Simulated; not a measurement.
# How far PBE and r2SCAN part for KCl

Start from KCl in the rock salt structure (space group Fm-3m, No. 225; a = 6.381 Å).

(Cell as relaxed with PBE.)

Levels (PAW): PBE (420 eV, spin-orbit coupling left out); r2SCAN (500 eV, scalar-relativistic without spin-orbit coupling).

Each level relaxes its own structure.

| quantity | PBE | r2SCAN |
|---|---|---|
| volume per atom | 32.48 Å³ | [?] |
| lattice parameter a | 6.381 Å | [?] |
| band gap | 5.05 eV | [?] |
| gap character | direct at Γ | [?] |
| electron mass | 0.45 mₑ | [?] |

Task: What does r2SCAN give?

Result: 
- volume per atom, r2SCAN: 31.14 Å³
- lattice parameter a, r2SCAN: 6.292 Å
- band gap, r2SCAN: 5.83 eV
- gap character, r2SCAN: direct at Γ
- electron mass, r2SCAN: 0.45 mₑ

PBE's volume per atom lies 1.34 Å³ above r2SCAN's (4.3 %); PBE's lattice parameter a lies 0.089 Å above r2SCAN's (1.4 %); PBE's band gap lies 0.78 eV below r2SCAN's; the two agree on the gap character and electron mass. Neither level is exact; r2SCAN is the comparison here, not a measurement.

Masses are band curvatures over ±0.01 Å⁻¹ around the edge. Whether these cells are dynamically stable was not tested.
